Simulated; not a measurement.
# 1T (CdI2-type) NiTe2 (model structure): interlayer binding energy by level of theory

No measured value is used here.

```csv
level (code),value (meV/Å²),cell (Å³/atom)
LDA,43.0,21.30
PBE,17.9,23.34
PBE-D4,57.8,21.88
r²SCAN,18.6,23.37
r²SCAN-D4,35.5,22.72
```

Each level is taken at its own relaxed cell. The program's density-functional and Hartree–Fock values are scalar-relativistic unless marked +SOC, with PAW data made under PBE.

A model structure was made by putting elements into a prototype or built by hand; it is no filed structure, need not be a known phase, and can be a saddle point held by its symmetry.

The program is an electronic-structure code.
